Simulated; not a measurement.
**Al(As,N): Al₈As₅N₃**

A 16-atom cell of Al(As,N) started in the zinc blende structure, site fractions As 0.625, N 0.375, short-range order -0.07 in the first shell of the mixed sites (0 is random, a negative value favours unlike neighbours), space group R3m at the end, an ordered arrangement that its symmetry holds.

The numbers are results of PBE (plane waves to 420 eV, PAW), not measurements. Spin–orbit coupling is left out; PBE gaps are too small against experiment. Its k-point mesh 4×4×4, Fermi–Dirac width 0.01 eV.

* **volume per atom**: 18.05 Å³
* **Al–As bonds**: 2.424 Å on average, from 2.336 to 2.496 (20)
* **Al–N bonds**: 2.065 Å on average, from 1.924 to 2.341 (12)
* **check of the structure type**: not passed: over a tenth of the atoms count other neighbours than the ideal type within 1.2 times their shortest bond (scaled by covalent radii), so no mixing enthalpy is given
* **PBE gap over the mesh and listed points off it**: closed or nearly so

```xyz
16
Lattice="0.0000 5.2198 5.2198 5.2198 0.0000 5.2198 5.2730 5.2730 -0.0532" Properties=species:S:1:pos:R:3 pbc="T T T"
Al    -0.1829    -0.2190     0.1829
Al     3.0021     2.6371    -0.0271
Al     2.5576    -0.0524     2.6623
Al     5.2470     2.6371     2.2177
Al    -0.1829     2.4270     2.8290
Al     2.8061     5.4160     2.4138
Al     2.3909     2.4270     5.4027
Al     5.2470     5.6121     5.1927
As     1.2960     1.3493     1.2606
N      4.0324     3.8437     1.1874
As     3.9592     1.3493     3.9239
As     6.4817     3.8718     3.9580
As     1.3650     3.9749     3.8548
N      4.0324     6.6423     3.9861
As     3.9592     3.9059     6.4805
N      6.4536     6.6423     6.4073
```
